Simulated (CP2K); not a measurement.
**Worked example: self-consistent single point of the (001) slab of Hf (cut from a parent of space group no. 194; 4 atoms in the cell) in CP2K**

Method of the run: PBE, GPW, DZVP-MOLOPT-SR-GTH basis, GTH-PBE potentials (GTH_POTENTIALS) (CP2K 2026.2).

Input as run:

```
&GLOBAL
  PROJECT bulk
  RUN_TYPE ENERGY_FORCE
  PRINT_LEVEL MEDIUM
&END GLOBAL
&FORCE_EVAL
  METHOD Quickstep
  STRESS_TENSOR ANALYTICAL
  &DFT
    BASIS_SET_FILE_NAME BASIS_MOLOPT
    POTENTIAL_FILE_NAME GTH_POTENTIALS
    &QS
      METHOD GPW
      EPS_DEFAULT 1E-10
    &END QS
    &MGRID
      CUTOFF 500
      REL_CUTOFF 50
      NGRIDS 5
    &END MGRID
    &SCF
      SCF_GUESS ATOMIC
      EPS_SCF 1E-6
      MAX_SCF 100
      ADDED_MOS 9
      &DIAGONALIZATION
        ALGORITHM STANDARD
      &END DIAGONALIZATION
      &MIXING
        METHOD BROYDEN_MIXING
        ALPHA 0.3
        NBUFFER 10
        BETA 1.5
      &END MIXING
      &SMEAR ON
        METHOD GAUSSIAN
        SIGMA [eV] 0.05
      &END SMEAR
    &END SCF
    &KPOINTS
      SCHEME MONKHORST-PACK 9 9 1
    &END KPOINTS
    &XC
      &XC_FUNCTIONAL PBE
      &END XC_FUNCTIONAL
    &END XC
    &PRINT
      &MO
        EIGENVALUES T
        OCCUPATION_NUMBERS T
        NDIGITS 8
        FILENAME mo
        &EACH
          QS_SCF 0
        &END EACH
        ADD_LAST NUMERIC
      &END MO
      &MULLIKEN ON
      &END MULLIKEN
    &END PRINT
  &END DFT
  &SUBSYS
    &CELL
      ABC 3.24250000 3.24250054 19.56760000
      ALPHA_BETA_GAMMA 90.00000000 90.00000000 119.99999445
      PERIODIC XYZ
    &END CELL
    &COORD
      Hf      -0.00000162     1.87205960     5.99999362
      Hf       1.62125162     0.93602840     8.52249207
      Hf      -0.00000162     1.87205960    11.04510793
      Hf       1.62125162     0.93602840    13.56760638
    &END COORD
    &KIND Hf
      BASIS_SET DZVP-MOLOPT-SR-GTH
      POTENTIAL GTH-PBE-q12
    &END KIND
  &END SUBSYS
  &PRINT
    &FORCES ON
    &END FORCES
    &STRESS_TENSOR ON
    &END STRESS_TENSOR
  &END PRINT
&END FORCE_EVAL
```

Output, abridged:

```
 GLOBAL| Method name                                                        CP2K
 GLOBAL| Project name                                                       bulk
 GLOBAL| Run type                                                   ENERGY_FORCE

 CELL| Volume [angstrom^3]:                                           178.167407
 CELL| Vector a [angstrom]:       3.243     0.000     0.000   |a| =     3.242500
 CELL| Vector b [angstrom]:      -1.621     2.808     0.000   |b| =     3.242501
 CELL| Vector c [angstrom]:       0.000     0.000    19.568   |c| =    19.567600
 CELL| Angle (b,c), alpha [degree]:                                    90.000000
 CELL| Angle (a,c), beta  [degree]:                                    90.000000
 CELL| Angle (a,b), gamma [degree]:                                   119.999994
 CELL| Numerically orthorhombic:                                              NO
 CELL| Periodicity                                                           XYZ

 DFT| Spin restricted Kohn-Sham (RKS) calculation                            RKS
 DFT| Multiplicity                                                             1
 DFT| Number of spin states                                                    1
 DFT| Charge                                                                   0
 DFT| XC density smoothing                                                  NONE
 DFT| XC derivatives                                                          PW

 QS| Method:                                                                 GPW
 QS| Density plane wave grid type                        NON-SPHERICAL FULLSPACE
 QS| Number of grid levels:                                                    5
 QS| Density cutoff [a.u.]:                                                250.0
 QS| Multi grid cutoff [a.u.]: 1) grid level                               250.0
   [... lines left out ...]
 BRILLOUIN| Wavefunction type                                            COMPLEX
 BRILLOUIN| List of Kpoints [2 Pi/Bohr]                                       41
 BRILLOUIN| Number           Weight            X              Y              Z
 BRILLOUIN|     1           0.02469       -0.44444       -0.44444        0.00000
 BRILLOUIN|     2           0.02469       -0.44444       -0.33333        0.00000
 BRILLOUIN|     3           0.02469       -0.44444       -0.22222        0.00000
   [... 38 lines left out ...]
 *******************************************************************************

 Extrapolation method: initial_guess

 Re-scaling the density matrix to get the right number of electrons
                  # Electrons              Trace(P)               Scaling factor
                           48                48.000                        1.000

 Number of electrons:                                                         48
 Number of occupied orbitals:                                                 24
 Number of molecular orbitals:                                                33

 Number of orbital functions:                                                104
 Number of independent orbital functions:                                    104
 SCF WAVEFUNCTION OPTIMIZATION

  Step     Update method      Time    Convergence         Total energy    Change
     1 NoMix/Diag. 0.30E+00      -     1.35025379      -197.5219765264 -1.98E+02
     2 Broy./Diag. 0.30E+00      -     0.10234986      -198.2329364782 -7.11E-01
     3 Broy./Diag. 0.30E+00      -     0.02167845      -198.2387003315 -5.76E-03
     4 Broy./Diag. 0.30E+00      -     0.04716227      -197.3657204167  8.73E-01
     5 Broy./Diag. 0.30E+00      -     0.02391923      -196.9113334367  4.54E-01
     6 Broy./Diag. 0.30E+00      -     0.01097654      -196.9515605218 -4.02E-02
     7 Broy./Diag. 0.30E+00      -     0.00615156      -196.8778521163  7.37E-02
   [... 14 lines left out ...]
    22 Broy./Diag. 0.30E+00      -     0.00000902      -196.8842999159 -8.05E-05
    23 Broy./Diag. 0.30E+00      -     0.00001524      -196.8842797386  2.02E-05
    24 Broy./Diag. 0.30E+00      -     0.00001037      -196.8842586370  2.11E-05
    25 Broy./Diag. 0.30E+00      -     0.00000348      -196.8842465122  1.21E-05
    26 Broy./Diag. 0.30E+00      -     0.00000074      -196.8842511087 -4.60E-06
  *** SCF run converged in    26 steps ***

  Electronic density on regular grids:        -47.9999999990        0.0000000010
  Core density on regular grids:               47.9999999939       -0.0000000061
  Total charge density on r-space grids:       -0.0000000051
  Total charge density g-space grids:          -0.0000000051

  Overlap energy of the core charge distribution:               0.00000000001728
  Self energy of the core charge distribution:               -290.15464296741749
  Core Hamiltonian energy:                                     61.85811869367777
  Hartree energy:                                              55.59889621036930
  Exchange-correlation energy:                                -24.18628836699655
  Smearing free energy correction:                             -0.00033467782093
  Fermi energy:                                                 0.11896510088071

  Total energy:                                              -196.88425110865097
  Total energy (extrapolated to sigma->0):                   -196.88408376974050

                     Mulliken Population Analysis

 #  Atom  Element  Kind  Atomic population                           Net charge
       1     Hf       1         12.025282                             -0.025282
       2     Hf       1         11.974718                              0.025282
       3     Hf       1         11.974718                              0.025282
       4     Hf       1         12.025282                             -0.025282
 # Total charge                             48.000000                 -0.000000

 ENERGY| Total FORCE_EVAL ( QS ) energy [hartree]           -196.884250074991996

 FORCES| Atomic forces [hartree/bohr]
 FORCES|   Atom     x               y               z               |f|
 FORCES|      1 -1.13024833E-07  7.24153484E-08  1.28023871E-02   1.28023871E-02
 FORCES|      2  9.07393685E-09 -1.90687697E-08 -1.93826464E-02   1.93826464E-02
 FORCES|      3 -9.07937144E-09  1.91099035E-08  1.93826769E-02   1.93826769E-02
 FORCES|      4  1.13018097E-07 -7.24367600E-08 -1.28024176E-02   1.28024176E-02
 FORCES| Sum    -1.21704007E-11  1.97221607E-11  1.18072566E-12
 FORCES| Total atomic force                                       2.32050940E-11

 STRESS| Analytical stress tensor [bar]
 STRESS|                        x                   y                   z
 STRESS|      x       -2.55697096711E+04  -1.18446933429E-03  -1.40599353164E-01
 STRESS|      y       -1.18446933429E-03  -2.55697874322E+04   7.22108406155E-02
 STRESS|      z       -1.40599353164E-01   7.22108406155E-02  -2.25955124992E+04
 STRESS| 1/3 Trace                                            -2.45783365341E+04
```

The run converged in 26 iterations.

The starting cell comes from a database of computed structures (which also holds hypothetical and non-ambient phases and stackings), without a prior relaxation at this level. The slab is cut from that crystal, and its faces are unrelaxed. Its lattice was rescaled in the plane by a random factor within 2.5 % of one. Values carry the incompleteness of an atom-centred basis.

Cost on one core of a shared machine: roughly 50 s.
